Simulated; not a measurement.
```yaml
crystal:
  lattice:
    - [4.71039, 0.00000, 0.00000]
    - [0.00000, 6.65201, 0.00000]
    - [0.00000, 0.00000, 32.86293]
  atoms:
    - { symbol: Sn, position: [0.00000, 0.99614, 0.00404] }
    - { symbol: Sn, position: [0.50000, 0.24321, 0.99718] }
    - { symbol: Sn, position: [0.50000, 0.46823, 0.07166] }
    - { symbol: Sn, position: [0.00000, 0.71866, 0.07196] }
    - { symbol: Sn, position: [0.00000, 0.97336, 0.14320] }
    - { symbol: Sn, position: [0.50000, 0.22397, 0.14370] }
    - { symbol: Sn, position: [0.50000, 0.47335, 0.21511] }
    - { symbol: Sn, position: [0.00000, 0.72411, 0.21511] }
    - { symbol: Sn, position: [0.00000, 0.97336, 0.28702] }
    - { symbol: Sn, position: [0.50000, 0.22397, 0.28652] }
    - { symbol: Sn, position: [0.50000, 0.46823, 0.35856] }
    - { symbol: Sn, position: [0.00000, 0.71866, 0.35826] }
    - { symbol: Sn, position: [0.00000, 0.99614, 0.42618] }
    - { symbol: Sn, position: [0.50000, 0.24321, 0.43304] }
    - { symbol: Cd, position: [0.50000, 0.50809, 0.49942] }
    - { symbol: Te, position: [0.00000, 0.76756, 0.50201] }
    - { symbol: Cd, position: [0.00000, 0.02947, 0.57316] }
    - { symbol: Te, position: [0.50000, 0.27567, 0.57362] }
    - { symbol: Cd, position: [0.50000, 0.52540, 0.64462] }
    - { symbol: Te, position: [0.00000, 0.77347, 0.64373] }
    - { symbol: Cd, position: [0.00000, 0.02397, 0.71511] }
    - { symbol: Te, position: [0.50000, 0.27213, 0.71511] }
    - { symbol: Cd, position: [0.50000, 0.52540, 0.78560] }
    - { symbol: Te, position: [0.00000, 0.77347, 0.78649] }
    - { symbol: Cd, position: [0.00000, 0.02947, 0.85706] }
    - { symbol: Te, position: [0.50000, 0.27567, 0.85660] }
    - { symbol: Cd, position: [0.50000, 0.50809, 0.93080] }
    - { symbol: Te, position: [0.00000, 0.76756, 0.92821] }
```

Methods: PBE (plane waves to 420 eV, PAW); r2SCAN (plane waves to 500 eV, PAW). Geometries and values that name no level are of the first. Spin–orbit coupling is left out; with elements this heavy it can move edges by tenths of an eV. Its k-point mesh 7×5×1, Fermi–Dirac width 0.01 eV.

Q: This cell holds two materials in layers. Name them, and give its gap.

A: A (110) superlattice of 7 layers of Sn and 7 of CdTe (Sn in the diamond structure, CdTe in zinc blende), in-plane lattice that of Sn; the cell holds Sn14Cd7Te7; the substrate's cell, relaxed on its own mesh, departs from cubic by 0.1 %.
| Item | Value |
|---|---|
| strain of bulk CdTe held on this lattice, in plane and along the normal | +0.66 and +0.52 %, then -0.49 % |
| PBE gap of the superlattice over the mesh and listed points off it | closed, bands overlapping by 0.1 eV |
| r2SCAN gap of the superlattice over the mesh and listed points off it | under 0.05 eV |
